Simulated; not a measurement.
# Ge2Sb2Te5: element substitutions

Base system: Ge₂Sb₂Te₅ (space group Cm, No. 8; a cell from a computed database, its experimental status unchecked).

Ge₂Sb₂Te₅ is taken in the monoclinic space group Cm (No. 8), Pearson symbol mS18. Lattice parameters: a = 13.3626 Å, b = 5.9988 Å, c = 9.4322 Å, α = 90.00°, β = 134.61°, γ = 90.00°. Ge1 on 2a is surrounded by 2 Te at 2.813–2.822 Å and 4 Te at 3.004–3.184 Å (octahedral). Ge2 on 2a is surrounded by 1 Te at 2.746 Å and 4 Te at 2.908–3.023 Å and 1 Te at 3.213 Å (octahedral). Sb1 on 2a has 6 Te at 2.905–3.173 Å (octahedral). Sb2 on 2a is surrounded by 6 Te at 2.943–3.143 Å (octahedral). Te1 on 2a sees 1 Ge at 2.908 Å and 1 Ge at 3.184 Å and 3 Sb at 3.003–3.023 Å (square pyramidal). Te2 on 2a sees 1 Ge at 2.822 Å and 1 Ge at 3.023 Å and 1 Sb at 2.905 Å and 1 Sb at 3.089 Å (square planar). Te3 on 2a sees 1 Ge at 2.746 Å and 2 Ge at 3.004 Å and 2 Sb at 3.143–3.173 Å (square pyramidal). Te4 on 2a has 1 Sb at 2.943 Å and 1 Sb at 3.107 Å and 3 Ge at 3.011–3.050 Å (square pyramidal). 1 further independent sites are not listed. (Neighbours: up to the widest gap in distance over summed covalent radii, below 1.35, at either atom.)
(The calculation used a cell of 9 atoms; values per cell refer to that cell.)

Each row replaces one element on all its sites; cell and atoms are relaxed.

Level of theory: plane-wave PAW DFT at the PBEsol level (unnamed code 420 eV), no spin-orbit coupling.

```
case     shortest interatomic distance     density
-------  -----------------------------  ----------
base                          274.6 pm  6.34 g/cm³
Te → S                             ___         ___
Te → Sn                       286.3 pm  7.16 g/cm³
Te → Se                       256.0 pm  5.75 g/cm³
```

Question: What belongs in the blanks?

Answer: 
- Te → S, shortest interatomic distance: 243.6 pm
- Te → S, density: 4.49 g/cm³

Spin-orbit coupling, missing from the scalar runs, can matter with Sb and Te. Whether these cells are dynamically stable was not tested. As relaxed here, Ge2Sb2S5, Sn5Ge2Sb2 and Ge2Sb2Se5 are hypothetical phases, not in the database extracts checked. The final runs are not spin-polarised. Sn5Ge2Sb2 changed shape or symmetry markedly on relaxing and may have left the parent's structure type.
